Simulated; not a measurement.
Start of a relaxation of (BP)4/(BAs)8 zinc blende (111) superlattice on BAs:

```yaml
crystal:
  lattice:
    - [3.40084, 0.00000, 0.00000]
    - [-1.70042, 2.94522, 0.00000]
    - [0.00000, 0.00000, 32.29976]
  atoms:
    - { symbol: B, position: [0.00000, 0.00000, 0.00000] }
    - { symbol: P, position: [0.00000, 0.00000, 0.05855] }
    - { symbol: B, position: [0.33333, 0.66667, 0.07807] }
    - { symbol: P, position: [0.33333, 0.66667, 0.13662] }
    - { symbol: B, position: [0.66667, 0.33333, 0.15613] }
    - { symbol: P, position: [0.66667, 0.33333, 0.21468] }
    - { symbol: B, position: [0.00000, 0.00000, 0.23420] }
    - { symbol: P, position: [0.00000, 0.00000, 0.29275] }
    - { symbol: B, position: [0.33333, 0.66667, 0.31227] }
    - { symbol: As, position: [0.33333, 0.66667, 0.37674] }
    - { symbol: B, position: [0.66667, 0.33333, 0.39823] }
    - { symbol: As, position: [0.66667, 0.33333, 0.46271] }
    - { symbol: B, position: [0.00000, 0.00000, 0.48420] }
    - { symbol: As, position: [0.00000, 0.00000, 0.54868] }
    - { symbol: B, position: [0.33333, 0.66667, 0.57017] }
    - { symbol: As, position: [0.33333, 0.66667, 0.63464] }
    - { symbol: B, position: [0.66667, 0.33333, 0.65613] }
    - { symbol: As, position: [0.66667, 0.33333, 0.72061] }
    - { symbol: B, position: [0.00000, 0.00000, 0.74210] }
    - { symbol: As, position: [0.00000, 0.00000, 0.80658] }
    - { symbol: B, position: [0.33333, 0.66667, 0.82807] }
    - { symbol: As, position: [0.33333, 0.66667, 0.89254] }
    - { symbol: B, position: [0.66667, 0.33333, 0.91403] }
    - { symbol: As, position: [0.66667, 0.33333, 0.97851] }
```

Method: PBE (plane waves to 420 eV, PAW). Scalar-relativistic, without spin–orbit coupling. Its k-point mesh 9×9×1, Fermi–Dirac width 0.01 eV.

Held fixed: cell quantities a, b, angles; free forces relaxed under 0.02 eV/Å.

What does it relax into, and how much energy is released?

The energy falls by 0.170 eV, and the end has space group P3m1, which the start had and the run cannot lower.

```yaml
crystal:
  lattice:
    - [3.40084, 0.00000, 0.00000]
    - [-1.70042, 2.94522, 0.00000]
    - [0.00000, 0.00000, 32.61254]
  atoms:
    - { symbol: B, position: [0.00000, 0.00000, 0.99683] }
    - { symbol: P, position: [0.00000, 0.00000, 0.05692] }
    - { symbol: B, position: [0.33333, 0.66667, 0.07622] }
    - { symbol: P, position: [0.33333, 0.66667, 0.13668] }
    - { symbol: B, position: [0.66667, 0.33333, 0.15596] }
    - { symbol: P, position: [0.66667, 0.33333, 0.21644] }
    - { symbol: B, position: [0.00000, 0.00000, 0.23571] }
    - { symbol: P, position: [0.00000, 0.00000, 0.29623] }
    - { symbol: B, position: [0.33333, 0.66667, 0.31515] }
    - { symbol: As, position: [0.33333, 0.66667, 0.37940] }
    - { symbol: B, position: [0.66667, 0.33333, 0.40066] }
    - { symbol: As, position: [0.66667, 0.33333, 0.46452] }
    - { symbol: B, position: [0.00000, 0.00000, 0.48579] }
    - { symbol: As, position: [0.00000, 0.00000, 0.54965] }
    - { symbol: B, position: [0.33333, 0.66667, 0.57092] }
    - { symbol: As, position: [0.33333, 0.66667, 0.63478] }
    - { symbol: B, position: [0.66667, 0.33333, 0.65605] }
    - { symbol: As, position: [0.66667, 0.33333, 0.71991] }
    - { symbol: B, position: [0.00000, 0.00000, 0.74119] }
    - { symbol: As, position: [0.00000, 0.00000, 0.80504] }
    - { symbol: B, position: [0.33333, 0.66667, 0.82632] }
    - { symbol: As, position: [0.33333, 0.66667, 0.89017] }
    - { symbol: B, position: [0.66667, 0.33333, 0.91145] }
    - { symbol: As, position: [0.66667, 0.33333, 0.97523] }
```
